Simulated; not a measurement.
Given:

```
CELL_PARAMETERS angstrom
      0.00000     2.28417     2.24881
      2.28417     0.00000     2.24881
      2.28417     2.28417     0.00000
ATOMIC_POSITIONS crystal
  B  0.00000 0.00000 0.00000
  P  0.25000 0.25000 0.25000
```

Calculation: PBE with spin-orbit coupling, rigid bands (plane waves, PAW). Condition of this run: biaxial stress in (001) of -4 GPa (compression positive) (the target of the relaxation). How the cell was made: cell and atoms relaxed with PBEsol, then loaded as said.

**Question.** Predict the hole conductivity mass (n e² τ/σ) at 300 K, by direction if it differs.

**Answer.** 0.35 (x), 0.35 (y), 0.49 (z) mₑ.

**Question.** What conductivity effective mass do dilute electrons have at 300 K?

**Answer.** 0.24 (x), 0.24 (y), 1.33 (z) mₑ.

**Question.** And the band gap?

**Answer.** 1.01 eV at this level; semilocal functionals usually fall short of the measured gap.

Rigid bands, one relaxation time for all states, no polarons. Geometry: cell and atoms relaxed with PBEsol.
